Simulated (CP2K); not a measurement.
A relaxation of the atoms of ZrO2 (cubic fluorite phase, Fm-3m, lowered to I4mm by the displaced atom; 3 atoms in the cell) with CP2K. Cubic ZrO2 is a high-temperature phase, and this small cell keeps it from distorting to the tetragonal one.

Level of theory: CP2K with PBE, GPW, DZVP-MOLOPT-PBE-GTH basis, GTH-PBE potentials (POTENTIAL_UZH).

The change in words: one atom moved by 0.15 angstrom; EPS_SCF: 1e-06 → 1e-07; EXTRAPOLATION: default → USE_GUESS; MAX_FORCE: default → 0.0019; RMS_FORCE: default → 0.0013. Reference geometry:
```
ZrO2
1.0
    3.61717     0.00000     0.00000
    1.80859     3.13256     0.00000
    1.80859     1.04419     2.95341
Zr O
1 2
Direct
  0.00000   0.00000   0.00000
  0.25000   0.25000   0.25000
  0.75000   0.75000   0.75000
```

Reference input (self-consistent single point, DFT PBE, GPW, DZVP-MOLOPT-PBE-GTH basis, GTH-PBE potentials (POTENTIAL_UZH)): CUTOFF = 500 Ry; REL_CUTOFF = 40 Ry; SMEAR/METHOD = FERMI_DIRAC; ELECTRONIC_TEMPERATURE = 116.05 K; KPOINTS/SCHEME = MONKHORST-PACK 4 4 4; GAMMA_CENTERED = T; XC_FUNCTIONAL = PBE; Zr/BASIS_SET = DZVP-MOLOPT-PBE-GTH-q12; Zr/POTENTIAL = GTH-PBE-q12; O/BASIS_SET = DZVP-MOLOPT-PBE-GTH-q6; O/POTENTIAL = GTH-PBE-q6; METHOD = GPW. This run's input differs from it in these lines:

```diff
@@ -2,3 +2,3 @@
   PROJECT bulk
-  RUN_TYPE ENERGY_FORCE
+  RUN_TYPE GEO_OPT
   PRINT_LEVEL MEDIUM
@@ -14,2 +14,3 @@
       EPS_DEFAULT 1E-11
+      EXTRAPOLATION USE_GUESS
     &END QS
@@ -22,3 +23,3 @@
       SCF_GUESS ATOMIC
-      EPS_SCF 1E-6
+      EPS_SCF 1E-7
       MAX_SCF 100
@@ -71,3 +72,3 @@
       SCALED
-      Zr       0.00000000     0.00000000     0.00000000
+      Zr       0.02932300     0.02932300    -0.02932300
       O        0.25000000     0.25000000     0.25000000
@@ -91,2 +92,18 @@
 &END FORCE_EVAL
+&MOTION
+  &GEO_OPT
+    OPTIMIZER BFGS
+    MAX_ITER 60
+    MAX_FORCE 0.0019
+    RMS_FORCE 0.0013
+  &END GEO_OPT
+  &PRINT
+    &CELL ON
+    &END CELL
+    &RESTART OFF
+    &END RESTART
+    &RESTART_HISTORY OFF
+    &END RESTART_HISTORY
+  &END PRINT
+&END MOTION
```

Log, with long lists cut:

```
 SCF WAVEFUNCTION OPTIMIZATION

  Step     Update method      Time    Convergence         Total energy    Change
     1 NoMix/Diag. 0.40E+00      -     2.26498964       -79.2526358555 -7.93E+01
     2 Broy./Diag. 0.40E+00      -     0.14939338       -76.5463501925  2.71E+00
     3 Broy./Diag. 0.40E+00      -     0.04137621       -79.0953645906 -2.55E+00
     4 Broy./Diag. 0.40E+00      -     0.03071333       -79.0038303583  9.15E-02
     5 Broy./Diag. 0.40E+00      -     0.00931516       -78.8171735895  1.87E-01
     6 Broy./Diag. 0.40E+00      -     0.00923390       -78.9793323878 -1.62E-01
   [... 4 lines left out ...]
    11 Broy./Diag. 0.40E+00      -     0.00000557       -78.9398375698 -5.70E-05
    12 Broy./Diag. 0.40E+00      -     0.00000028       -78.9398185963  1.90E-05
    13 Broy./Diag. 0.40E+00      -     0.00000021       -78.9398219265 -3.33E-06
    14 Broy./Diag. 0.40E+00      -     0.00000001       -78.9398219687 -4.22E-08
  *** SCF run converged in    14 steps ***

  Overlap energy of the core charge distribution:               0.00000000000403
  Self energy of the core charge distribution:               -168.25359430289052
  Core Hamiltonian energy:                                     42.81687370217524
  Hartree energy:                                              59.54617966723536
  Exchange-correlation energy:                                -13.04928103520277
  Electronic entropic energy:                                  -0.00000000000000
  Fermi energy:                                                 0.41575210516908

  Total energy:                                               -78.93982196867864
  Total energy (extrapolated to T->0):                        -78.93982196867864

                     Mulliken Population Analysis

   [... lines left out ...]
  Fermi energy:                                                 0.41799400725482
  Total energy:                                               -78.94153567417968
  Fermi energy:                                                 0.41824809030974
  Total energy:                                               -78.94200489877808
 ***                    GEOMETRY OPTIMIZATION COMPLETED                      ***
  Fermi energy:                                                 0.41824809030974
  Total energy:                                               -78.94200489877808
   [... lines left out ...]
       1     Zr       1         10.318392                              1.681608
       2     O        2          6.840804                             -0.840804
       3     O        2          6.840803                             -0.840803
 # Total charge                             24.000000                  0.000000

 ENERGY| Total FORCE_EVAL ( QS ) energy [hartree]            -78.942004898778080
```

The run converged. 

Summary of the result:
Free energy E − TS: -2148.1214 eV
Top of the valence band (on the code's own zero): 9.55 eV
Gap on the k-point mesh: 3.37 eV
Pressure: 2.39 GPa
Largest force (vector length): 0.006 eV/Å
Relaxation steps: 7

The starting cell has typed, rounded lattice constants, without a prior relaxation at this level. Its lattice was rescaled by up to half a per cent. For this run, on top of that: one atom moved by 0.15 angstrom. Values carry the incompleteness of an atom-centred basis.

Cost on one core of a shared machine: roughly 6 min.
